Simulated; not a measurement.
Take Ni in the fcc (Cu type) structure (space group Fm-3m, No. 225; a = 3.463 Å; ferromagnetic) as the base.

The other end (x = 1) is Cu in the fcc (Cu type) structure (space group Fm-3m, No. 225): 11.32 Å³/atom, gap zero.

Computed with PBEsol (PAW, no spin-orbit coupling).

Base values:

| Property | Result |
|---|---|
| Shortest interatomic distance | 2.449 Å |
| Largest site moment | 0.65 μB |
| Magnetic state | ferromagnetic |

Now apply this change: a fraction x = 0.25 of the Ni sites is given to Cu, ordered in a cell of 4 atoms (starting symmetry Cmmm) and fully relaxed.

Tabulated Pauling electronegativity and covalent radius: Ni 1.91, 1.24 Å; Cu 1.90, 1.32 Å.

Starting cell:

```
CELL_PARAMETERS angstrom
      0.00000    -1.74429    -1.74429
     -3.48859     1.74429    -1.74429
      3.48859     1.74429    -1.74429
ATOMIC_POSITIONS crystal
  Ni 0.00000 0.00000 0.00000
  Cu 0.50000 0.00000 0.50000
  Ni 0.50000 0.50000 0.00000
  Ni 0.00000 0.50000 0.50000
```

Task: Predict the new shortest interatomic distance, largest site moment, mixing energy and magnetic state.

Result: The shortest interatomic distance grows by 0.007 Å, from 2.449 Å to 2.456 Å; the largest site moment decreases by 0.13 μB (0.65 μB → 0.52 μB); the mixing energy amounts to +0.03 eV/atom (to 0.01 eV only: unlike meshes or grids); the magnetic state stays ferromagnetic.

Other magnetic orders, which the real material may have, were not ruled out. These are small ordered cells, not random alloys; other orderings at the same x differ. No phonon test of stability was made. Spin-polarised in the final run: CuNi3 and base; the other runs are not.
